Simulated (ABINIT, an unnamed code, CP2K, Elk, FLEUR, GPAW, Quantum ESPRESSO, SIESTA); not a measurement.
BeO (P6_3mc, 8 atoms in the cell) computed with different codes at matched settings

Self-consistent single point.

```yaml
crystal:
  lattice:
    - [2.74366, 0.00000, 0.00000]
    - [-1.37183, 2.37608, 0.00000]
    - [0.00000, 0.00000, 8.98205]
  atoms:
    - { symbol: Be, position: [0.00000, 0.00000, 0.00000] }
    - { symbol: Be, position: [0.00000, 0.00000, 0.50000] }
    - { symbol: Be, position: [0.66667, 0.33333, 0.75018] }
    - { symbol: Be, position: [0.33333, 0.66667, 0.25018] }
    - { symbol: O, position: [0.00000, 0.00000, 0.81216] }
    - { symbol: O, position: [0.00000, 0.00000, 0.31216] }
    - { symbol: O, position: [0.66667, 0.33333, 0.56329] }
    - { symbol: O, position: [0.33333, 0.66667, 0.06329] }
```

All programs got the same cell, k-point mesh and kind of occupations (in the unnamed code's words: kpoints.mp_grid.grid = 7 7 2; scf.occupations.method = gaussian; scf.occupations.width = 0.02 Ry); potentials, basis and cutoffs are each program's usual ones.

| code | model | pressure (GPa) | largest force (eV/Å) | gap on the mesh (eV) | k-points | cutoff |
|---|---|---|---|---|---|---|
| CP2K | PBE, GPW, DZVP-MOLOPT-PBE-GTH basis, GTH-PBE potentials (POTENTIAL_UZH) | -4.44 | 0.242 | 6.872 | 50 | grid 650 Ry |
| unnamed code | PBE, PAW files | -8.94 | 0.210 | 6.970 | 16 | default |
| ABINIT | PBE, PAW (JTH v2.0 PBE PAW) | -9.39 | 0.211 | 6.968 | 16 | 24 Ha |
| GPAW | PBE, GPAW PAW datasets PBE (gpaw-data 1.0.1) | – | 0.211 | – | 16 | 900 eV |
| FLEUR | PBE, all-electron FLAPW (FLEUR), scalar-relativistic valence | – | – | 7.044 | 16 | Kmax 4.1 1/bohr |
| SIESTA | GGA PBE, numerical atomic orbitals DZP, PseudoDojo PBE standard norm-conserving potentials (rewritten from UPF to PSML) | -6.00 | 0.285 | 6.929 | 53 | grid 400 Ry |
| Quantum ESPRESSO | PBE, PseudoDojo standard norm-conserving (PBE) pseudopotentials | -8.75 | 0.210 | 7.019 | 16 | 90 Ry |
| Elk | PBE, all-electron FP-LAPW, Elk's shipped species files, APW+lo basis with extra local orbitals | – | – | 7.009 | 16 | rgkmax 8 |

Size of the force on each atom (eV/Å): Sizes of forces hide their directions.

```
code                Be1    Be2    Be3    Be4     O5     O6     O7     O8
----------------  -----  -----  -----  -----  -----  -----  -----  -----
CP2K              0.139  0.139  0.039  0.039  0.119  0.119  0.242  0.242
unnamed           0.157  0.157  0.048  0.048  0.100  0.100  0.210  0.210
ABINIT            0.160  0.160  0.046  0.046  0.097  0.097  0.211  0.211
GPAW              0.152  0.152  0.047  0.047  0.105  0.105  0.211  0.211
SIESTA            0.285  0.285  0.074  0.074  0.061  0.061  0.167  0.167
Quantum ESPRESSO  0.156  0.156  0.048  0.048  0.101  0.101  0.210  0.210
```

A dash marks a value that a program does not give, or that is left out as unsure.

No gap is tabulated for GPAW: it is not read from that output, or partly filled or unconverged empty levels leave it unsure.

Gaps are read on the mesh.

The spread over the programs that give each value: pressure within 4.95 GPa; largest force within 0.075 eV/Å; gap on the mesh within 0.172 eV.

The starting cell was generated: these elements placed on a structure prototype, without a prior relaxation; it need not be a known phase or ordering of this composition. Its lattice was rescaled by a random factor within 2.5 % of one. On the unnamed code's run: In the base run, with a pressure of about -8 GPa the cell is away from its equilibrium volume at this level.

Problem. Why do the programs differ, and what cannot be compared?

Solution. Differences of this kind can come from the potentials, where these differ, and from what each basis and cutoff leave unconverged. The valence holds different numbers of electrons (CP2K 40, the unnamed code 32, ABINIT 40, GPAW 32, FLEUR 32, SIESTA 40, Quantum ESPRESSO 40). The zero of total energies and Fermi levels follows the potentials and each program's conventions, so they are not compared here. CP2K and SIESTA use small atom-centred bases, whose incompleteness enters pressures, forces and empty levels differently from a plane-wave cutoff. FLEUR and Elk treat all electrons, but the usual bases taken here (sphere radii, linearisation, local orbitals, empty states) were not tested for convergence, so the values are no reference for the others. The unnamed code's pressure is given at a fixed set of plane waves, as the other plane-wave codes print theirs; with its correction for the finite basis it is -8.45 GPa (the shift of 0.49 GPa shows how far the cutoff is from converged). The unnamed code's smearing width (0.02 Ry) is practically the same as the 0.272 eV given to the others, so it does not explain the differences. The pressure of GPAW is left out: its cutoff lies under the one at which its stress was checked. The programs reduce the same mesh by symmetry to different extents, which changes the work and not the result. In the pressure, CP2K (by 4.49) and SIESTA (by 2.94) lie more than 1 GPa from the median of the plane-wave programs. In the force vectors, SIESTA (by 0.161) lies more than 0.08 eV/Å from the median of the plane-wave programs.

Keys are those of the unnamed code.
